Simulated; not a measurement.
# Response to strain in NaCl

Consider NaCl in the rock salt structure (space group Fm-3m, No. 225; a = 5.696 Å). Axes: x, y, z lie along the cube axes.

Strains are applied to the cell and any free atomic positions relax.

Level of theory: DFT with PBE, PAW potentials and a 420 eV plane-wave cutoff, scalar-relativistic without spin-orbit coupling.

Candidates:
(a) uniaxial strain ε_zz = +2.00 %
(b) uniaxial strain ε_zz = +1.50 %
(c) uniaxial strain ε_zz = −1.50 %

Before the change:

```
Property    Value
--------  -------
Band gap  5.00 eV
```

**Question.** Order them by band gap, highest first.

**Answer.** (c) uniaxial strain ε_zz = −1.50 % (5.05 eV), (b) uniaxial strain ε_zz = +1.50 % (4.93 eV), (a) uniaxial strain ε_zz = +2.00 % (4.91 eV)

Whether these cells are dynamically stable was not tested.
